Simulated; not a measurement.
Base system: MoS$_{2}$ in the 3R-MoS2 type structure (space group R3m, No. 160; a = 3.153 Å, c = 17.991 Å (hexagonal axes); layered, stacked along the Cartesian z axis).

Structures relaxed with PBE-D3(BJ), no spin-orbit coupling.

Base:

Simulated powder pattern, Cu Kα, λ = 1.54184 Å (kinematic, ideal powder, no thermal factors, no anomalous dispersion; the 8 strongest lines at most, above 2 %, up to 2θ = 90°):

```csv
2θ (°),I/Imax (%),hkl
14.77,100,(003)
33.18,34,(101)
34.32,32,(012)
38.57,45,(104)
41.51,47,(015)
48.65,26,(107)
52.73,15,(018)
58.55,22,(110)
```

The change: full substitution Mo → B; the structure is relaxed again.

### Question
Where do the lines fall after the change?

### Answer

Simulated powder pattern, Cu Kα, λ = 1.54184 Å (kinematic, ideal powder, no thermal factors, no anomalous dispersion; the 8 strongest lines at most, above 2 %, up to 2θ = 90°):

| 2θ (°) | I/Imax (%) | hkl |
|---|---|---|
| 35.06 | 100 | (101) |
| 36.71 | 24 | (012) |
| 37.15 | 34 | (006) |
| 42.78 | 42 | (104) |
| 46.90 | 59 | (015) |
| 56.77 | 23 | (107) |
| 61.80 | 32 | (110) |
| 74.36 | 24 | (116) |

The indices refer to each structure's own conventional cell; one index is shown for lines that coincide.

Stability against distortions was not tested. As relaxed here, BS2 is a hypothetical phase, not in the database extracts checked. The final runs are not spin-polarised. An odd electron count without spin: BS2.
